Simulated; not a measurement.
Some atoms of an NVE trajectory of AlN (zinc blende; a metastable form), cell Al32N32, with the crystal as the starting point [in the run: it stayed crystalline; mean temperature 2794 K (target 2580 K); density 3.03 g/cm³, volume +7 % from the start crystal's; mean pressure 1.9 GPa against a target of 0; under uneven stress (diagonal components 1.1 GPa apart)]; time step 1.0 fs, velocity Verlet. The numbers are results of PBE (plane waves, PAW), not measurements. On the run's last frame a denser k-mesh moved the forces by 0.032 eV/Å rms, the static pressure by 0.22 GPa and the free energy by -15 meV/atom, which is about how far such values are converged.

```json
[
 {"atom": "N20", "mass (u)": "14.007", "x y z (Å)": "2.68104 7.47742 3.27245", "v (Å/fs)": "0.009905 -0.015004 -0.013706", "F (eV/Å)": "2.4495 1.1680 0.6654"},
 {"atom": "Al29", "mass (u)": "26.982", "x y z (Å)": "-0.75527 4.46402 4.69391", "v (Å/fs)": "0.004658 -0.011119 0.011209", "F (eV/Å)": "2.4507 -0.3538 0.0269"},
 {"atom": "Al32", "mass (u)": "26.982", "x y z (Å)": "1.59870 6.59487 4.43282", "v (Å/fs)": "-0.005831 0.000020 0.002837", "F (eV/Å)": "0.8656 0.0052 3.2383"},
 {"atom": "N43", "mass (u)": "14.007", "x y z (Å)": "7.50468 0.87790 5.71412", "v (Å/fs)": "-0.008623 -0.030214 -0.008070", "F (eV/Å)": "0.7309 -2.1536 1.7093"}
]
```

Question: Give their positions one step later.

Answer: x' = x + vΔt + FΔt²/(2m), with 1 eV/(Å·u) = 0.0096485 Å/fs².
| atom | x' y' z' (Å) |
|---|---|
| N20 | 2.69179 7.46281 3.25898 |
| Al29 | -0.75017 4.45284 4.70512 |
| Al32 | 1.59302 6.59489 4.43623 |
| N43 | 7.49631 0.84694 5.70664 |
